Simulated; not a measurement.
Checking a run of the unnamed code on the (101) slab of MnSi (cut from a parent of space group no. 198; 16 atoms in the cell). The aim is a self-consistent single point with DFT, LDA (PW92), plane waves, PAW files made with PBE.

Cell that was meant: a = 4.3905 Å, b = 6.2091 Å, c = 21.6216 Å, α = 90.00°, β = 90.00°, γ = 90.00°.

Part of the input:

```yaml
  occupations:
    method: cold
    width: 0.1 eV
  convergence:
    dr2_threshold: 1.0e+00 eV
output:
  forces: true
  eigenvalues: true
```

The program printed (abridged):

```
WARN basis.ecutwfc = 420 eV, the default
   [... lines left out ...]
PAW frozen core: Si, regenerated for the run's functional, and the local potential with it
Initial density: superposition of atomic densities (neutral atoms: chi_scale 0, normalization atom)
Starting moments: Σ|m| = 32 μB on 8 of 16 sites
Initial wavefunctions: pseudopotential atomic-orbital guess
Eigensolver: davidson
Functional: x = slater, c = lda
SCF iter   1: F=—  HF=-35606.993945 eV  |F-HF|=—  |Δ(HF+E_count)|=         —  Δρ=1.26e-1 (↑1.26e-1 ↓9.36e-2)  dr2=4.25e1  dr2_m=6.33e1  M=11.092 μB ∫|m|=12.539 μB  β_m=0.30  ethr=3.10e-3  ⟨swp⟩=11.6  Hψ=9295  notcnv=0  defer=20
Mixer restart at iter 1: flushing history
all-band conjugate gradients solve this SCF's bands
preconditioner: auto → LDOS
   [... lines left out ...]
SCF iter  11: F=-35596.406008 eV  HF=-35596.406015 eV  |F-HF|=6.42e-6  |Δ(HF+E_count)|=   4.16e-5  S|Δr|=    0.00e0  Δρ=2.27e-4 (↑1.62e-4 ↓2.27e-4)  dr2=8.13e-5  dr2_m=1.87e-4  M=11.992 μB ∫|m|=13.162 μB  β_m=0.87  ethr=5.88e-8  ⟨swp⟩=17.4  Hψ=9564  notcnv=0
SCF iter  12: F=-35596.405936 eV  HF=-35596.406104 eV  |F-HF|=1.68e-4  |Δ(HF+E_count)|=   8.86e-5  S|Δr|=    0.00e0  Δρ=1.72e-4 (↑1.72e-4 ↓1.65e-4)  dr2=2.01e-4  dr2_m=1.14e-4  M=12.005 μB ∫|m|=13.179 μB  ethr=5.35e-8  ⟨swp⟩=8.1  Hψ=6946  notcnv=0
SCF 1 converged in 12 iterations: F = -35596.405936 eV  dr2 = 2.01e-4
Crystal: 16 atoms, lattice volume = 589.436 Å³
SCF iter   1: F=—  HF=-35607.356165 eV  |F-HF|=—  |Δ(HF+E_count)|=         —  Δρ=1.12e-1 (↑1.12e-1 ↓1.11e-1)  dr2=4.31e1  dr2_m=6.37e1  M=5.741 μB ∫|m|=12.403 μB  β_m=0.30  ethr=3.10e-3  ⟨swp⟩=9.4  Hψ=8635  notcnv=0  defer=133
Mixer restart at iter 1: flushing history
preconditioner: auto → LDOS
spin=Collinear: LDOS preconditioning applied to the charge; magnetization (m = ρ↑ − ρ↓) channel mixes plain (no charge-response kernel on spin).
   [... lines left out ...]
Absolute magnetization: 13.1926 μB (∫|ρ↑−ρ↓|, with the PAW one-centre terms)
Free energy (F): -35596.405936 eV
Fermi energy:    1.963062 eV
   [... lines left out ...]
  atom  16  Si     0.57607993    -0.35519433     0.29523233
--- Stress (GPa, compression-positive) ---
       -1.037773       0.527500      -0.134194
        0.527435      -0.320887       0.061867
       -0.134256       0.061947      -1.053837
  P = ⅓ Tr σ = -0.8042 GPa (-8.042 kbar)
  The stress holds the Pulay correction. Without it, at fixed plane waves, as pw.x and ABINIT print it: P = -0.8563 GPa
```

Problem. Can these results be used? Check the input.

Solution. The run is not sound. The fault is a convergence threshold that is too loose. A loop that stops early leaves an energy error of second order in the density error, but errors of first order in forces and stress. To fix it, tighten the threshold. The run converged, with 33 iterations in all over 2 SCF loops, and against the sound input the free energy stays essentially unchanged (within 1 meV/atom), the largest force moves little (1.278 to 1.279 eV/Å) and the size of the net moment stays at 0.75 μB/atom.

The sound input it was made from differs as follows (other fixes are possible):
```diff
-  convergence:
-    dr2_threshold: 1.0e+00 eV
```

With that input, the run converged in 56 iterations: free energy E − TS (on the zero of these files) -35596.4061 eV; Fermi level (on the code's own zero) 1.97 eV; pressure averaged over the cell with its vacuum -0.80 GPa; largest force (vector length) 1.278 eV/Å; size of the cell's spin moment 12.04 μB (DFT, LDA (PW92), plane waves, PAW files made with PBE).

On the sound input: the starting cell comes from a database of computed structures (which also holds hypothetical and non-ambient phases and stackings), without a prior relaxation at this level. The slab is cut from that crystal, and its faces are unrelaxed. Its lattice was rescaled in the plane by a random factor within 2.5 % of one. The magnetic order is the one reached from the typed start; others were not searched systematically. The two faces of this cut differ, and no dipole correction was used. Forces in this geometry exceed 1 eV/Å. Without a gap this mesh is coarse (it stands for a supercell whose shortest in-plane vector is 18 Å).

These are the values that this program gave, and no reference: magnetic slabs can end in a higher state.

Keys are those of the unnamed code.
